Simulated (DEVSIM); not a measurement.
Device: GaP p-i-n diode, at 300 K.

```
layer (left to right)  material  thickness (μm)  Nd (cm⁻³)  Na (cm⁻³)  τn (s)  τp (s)
---------------------  --------  --------------  ---------  ---------  ------  ------
1                           GaP           0.260          -     3.6e17  9.9e-7  9.9e-7
2                           GaP            11.0     6.6e12          -  9.9e-7  9.9e-7
3                           GaP           0.280     1.9e18          -  9.9e-7  9.9e-7
```

Left contact: ohmic. Right contact: ohmic. Voltage is applied to the left contact. Recombination: SRH at mid-gap, Auger. Mobility is constant in doping.

This is a model device: material constants are rounded textbook-type values typed into the input, and sizes, dopings and lifetimes were drawn at random. Values at 300 K.

| parameter | GaP |
|---|---|
| gap (eV) | 2.26 |
| affinity (eV) | 3.8 |
| permittivity | 11.1 |
| Nc (cm⁻³) | 1.8e19 |
| Nv (cm⁻³) | 1.9e19 |
| μn (cm²/Vs) | 250 |
| μp (cm²/Vs) | 150 |
| Cn (cm⁶/s) | 1e-30 |
| Cp (cm⁶/s) | 1e-30 |

Simulated with DEVSIM: 1D drift-diffusion, Boltzmann statistics, complete ionisation; no tunnelling, impact ionisation, image-force lowering or self-heating.

Tabulate band edges, carrier densities and field at -10.0 V on the left contact.

Energies count from the Fermi level of the right contact; mesh points crowd at the junctions.

```
x (μm)   Ec (eV)  Ev (eV)  n (cm⁻³)  p (cm⁻³)  field (V/cm)
-------  -------  -------  --------  --------  ------------
0.000     12.157    9.898     < 1e2    3.6e17           ≈ 0
0.02983   12.157    9.898     < 1e2    3.6e17           ≈ 0
0.08572   12.157    9.898     < 1e2    3.6e17           ≈ 0
0.1787    12.157    9.898     < 1e2    3.6e17           ≈ 0
0.2458    12.154    9.894     < 1e2    3.1e17         -5800
0.2693    12.104    9.844     < 1e2    4.5e16        -23000
0.3142    12.034    9.774     < 1e2    3.1e15        -13000
0.4804    11.842    9.582     < 1e2    1.8e12        -11000
0.7870    11.492    9.232     < 1e2   2400000        -11000
1.530     10.650    8.390     < 1e2     < 1e2        -11000
3.273      8.695    6.435     < 1e2     < 1e2        -11000
7.892      3.675    1.415     < 1e2     < 1e2        -11000
9.839      1.627   -0.633     < 1e2     < 1e2        -10000
10.67      0.767   -1.493   2300000     < 1e2        -10000
11.08      0.345   -1.915    2.9e13     < 1e2        -10000
11.20      0.220   -2.040    3.6e15     < 1e2        -12000
11.25      0.140   -2.120    7.9e16     < 1e2        -28000
11.27      0.059   -2.201    1.8e18     < 1e2         -2700
11.33      0.058   -2.202    1.9e18     < 1e2           ≈ 0
11.43      0.058   -2.202    1.9e18     < 1e2           ≈ 0
11.50      0.058   -2.202    1.9e18     < 1e2           ≈ 0
11.54      0.058   -2.202    1.9e18     < 1e2           ≈ 0
```
